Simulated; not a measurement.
A self-consistent single point of Ti₃Ag (P4/mmm, 4 atoms in the cell) with the unnamed code.

Method of the run: PBEsol, default PAW files made with PBE (plane waves; the unnamed code).

```xyz
4
Lattice="4.1899 0.0000 0.0000 0.0000 4.1899 0.0000 0.0000 0.0000 3.9528" Properties=species:S:1:pos:R:3 pbc="T T T"
Ti     0.0000     2.0950     1.9764
Ti     2.0950     0.0000     1.9764
Ag     0.0000     0.0000     0.0000
Ti     2.0950     2.0950     0.0000
```

Reference input (self-consistent single point, DFT, PBEsol, plane waves, default PAW files made with PBE): kpoints.mp_grid.grid = 10 10 11; hamiltonian.xc = pbesol; hamiltonian.pseudopotentials = {kind: paw} (the program's default PAW files); scf.occupations.method = cold; scf.occupations.width = 0.05 eV. This run's input differs from it in these lines:

```diff
@@ -22,2 +22,4 @@
     width: 0.05
+  convergence:
+    dr2_threshold: 1.0e-01 eV
 output:
```

The program printed (abridged):

```
SCF iter   1: F=—  HF=-14943.597377 eV  |F-HF|=—  |Δ(HF+E_count)|=         —  Δρ=9.62e-3  dr2=6.75e-2  ethr=1.82e-3  ⟨swp⟩=3.1  Hψ=12573  notcnv=0
all-band conjugate gradients solve this SCF's bands
preconditioner: auto → Kerker (q_TF=auto, 2.625 Å⁻¹)
SCF iter   2: F=-14943.577979 eV  HF=-14943.584111 eV  |F-HF|=6.13e-3  |Δ(HF+E_count)|=   1.33e-2  S|Δr|=    0.00e0  Δρ=3.36e-3  dr2=8.22e-3  ethr=1.23e-4  ⟨swp⟩=6.7  Hψ=19529  notcnv=0
solved again in the potential of the output density, not every published eigenvalue holds within its bar: 4108 eigenvalues moved, the lowest at band 0 …
SCF 1 converged in 2 iterations: F = -14943.577979 eV  dr2 = 8.22e-3
Stability not checked (fill_not_monotonic)
Free energy (F): -14943.577979 eV
Internal energy: -14943.576037 eV  (E = F + TS)
E sigma→0 (E₀):  -14943.577332 eV
Entropy (-TS):   -0.001942 eV (-0.486 meV/atom)
Fermi energy:    14.128830 eV
--- Forces (eV/Å), atoms counted from 1 ---
  atom   1  Ti    -0.00000000    -0.00000000     0.00000000
   [... zero for the other atoms too ...]
--- Stress (GPa, compression-positive) ---
       -6.924192      -0.000000      -0.000000
       -0.000000      -6.924192      -0.000000
       -0.000000      -0.000000      -4.346599
  P = ⅓ Tr σ = -6.0650 GPa (-60.650 kbar)
  The stress holds the Pulay correction. Without it, at fixed plane waves, as pw.x and ABINIT print it: P = -6.0829 GPa
```

The run converged in 2 iterations. Against the reference run the free energy goes up by 1.0 meV/atom and the pressure moves little (-6.09 to -6.06 GPa). That is so only because the printed stress includes an estimate of the error left by incomplete SCF convergence, whose largest component is 3.85 GPa here. The forces are zero by symmetry and don't test the threshold.

The starting cell comes from a database of published, mostly measured structures (it also holds non-ambient and calculated ones), without a prior relaxation at this level. Its lattice was rescaled by a random factor within 2.5 % of one. Spin polarisation is off. With a pressure of about -6 GPa the cell is away from its equilibrium volume at this level. The unnamed code's pressure includes its estimate of the finite-basis (Pulay) stress.

Keys are those of the unnamed code.
